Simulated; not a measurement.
# Worked sum: energy to part Sb2O3 (Fd-3m) into free Sb4O6 molecules, per molecule

This concerns the energy to part Sb2O3 (Fd-3m) into free Sb4O6 molecules, per molecule. Reaction: 2 Sb2O3 (Fd-3m) → Sb4O6 (gas).

Sb2O3 (Fd-3m), 20 atoms in the primitive cell, which was the one run. The conventional cell is four times as large: a = 11.1142 Å, b = 11.1142 Å, c = 11.1142 Å, α = 90.00°, β = 90.00°, γ = 90.00°.

An isolated Sb4O6 molecule (singlet) in a box of 15 × 15 × 16 Å.

Method: PAW, neutral cells at 0 K with nuclei at rest, on structures from PBE+D3(BJ). The program runs with its default PAW set. Other levels take these structures. The lattices are those relaxed with PBE+D3(BJ), so at other levels the solids can be strained. Larger cells are relaxed from a start prepared with the learned potential CHGNet, on a coarser mesh till forces fall under 0.03 eV/Å, which some starts already meet. A dispersion term (D3(BJ), or D4 for r2SCAN) was computed beside these levels and is taken off wherever the name lacks it. The runs are scalar-relativistic, without spin-orbit coupling.

Total energies of the cells in eV, at zero smearing width. They compare only within one column; the weights balance every element.

| cell | atoms | weight | r2SCAN |
|---|---|---|---|
| Sb2O3 (Fd-3m) | 20 | −1 | -58812.69204 |
| Sb4O6 (gas) | 10 | +2 | -29404.93167 |

r2SCAN: − (-58812.69204) + 2 × (-29404.93167) = 2.829 eV; dividing by 2 gives 1.41 eV.

What follows from the r2SCAN value: Per mole of the reaction as written, 1.414 eV × 96.485 = 136.4 kJ.
